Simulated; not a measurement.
Band offset of CdSe/MgTe (10-10) on MgTe by the potential line-up, from a (10-10) superlattice of 4 layers of CdSe and 4 of MgTe (both in the wurtzite type), in-plane lattice that of MgTe; the cell holds Cd8Se8Mg8Te8 (MgTe held in this type, which need not be the stable form). Offsets are the edge of MgTe less that of CdSe.

Values marked by level come from PBE (plane waves to 420 eV, PAW); HSE06 (plane waves to 420 eV, PAW); HSE06 with spin-orbit coupling (plane waves to 420 eV, PAW). Geometries and values that name no level are of the first. Values not marked SOC have no spin–orbit coupling. Its k-point mesh 5×3×1, Fermi–Dirac width 0.01 eV. HSE06 ran on meshes of its own (4×2×1); its edges and gaps are taken over the mesh and over extra points off it, mostly where PBE has its edges.

```tsv
quantity (eV)	CdSe	MgTe
valence edge over the bulk's mean potential (PBE)	0.199	-0.406
conduction edge over the same (PBE)	0.407	1.965
```

In the superlattice the mean electrostatic potential energy in MgTe lies +0.395 eV against that in CdSe (PBE).

**Question.** Work out the offsets and the type of alignment.

**Answer.** Valence: -0.406 − (0.199) + (+0.395) = -0.21 eV. Conduction: 1.965 − (0.407) + (+0.395) = +1.95 eV. The junction is type I (straddling).
